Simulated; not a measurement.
Seebeck coefficient (μV/K, mean over directions) of n-type monolayer ZrSe2 against carrier density, HSE06, rigid bands. Computed gap 1.16 eV; densities at which minority carriers matter at this gap, or further valleys turn the trend, are left out. Conductivity mass 0.39 mₑ (harmonic mean over directions), N_c = 2.0e13 cm⁻² at 300 K.

| electron density | 300 K | 500 K |
|---|---|---|
| 1.9e9 cm⁻² | (withheld) | (withheld) |
| 1.9e10 cm⁻² | -770 | -814 |
| 1.9e11 cm⁻² | -571 | -615 |
| 5.7e11 cm⁻² | (withheld) | -521 |
| 1.9e12 cm⁻² | -373 | -417 |
| 5.7e12 cm⁻² | -278 | -322 |
| 1.9e13 cm⁻² | -176 | -219 |
| 5.7e13 cm⁻² | -90 | -128 |
| 1.9e14 cm⁻² | -29 | -49 |

**Question.** Complete the blanks.

**Answer.** 
- 1.9e9 cm⁻², 300 K: -968
- 1.9e9 cm⁻², 500 K: -1012
- 5.7e11 cm⁻², 300 K: -477

Rigid bands with a gap fixed in temperature, one relaxation time for all states, no polarons or phonon drag, and whether or not such doping can be reached. Spin-orbit coupling is left out. Geometry: cell and atoms relaxed with PBE.

Model free-standing layer, not matched to a measured one here: monolayer ZrSe2.
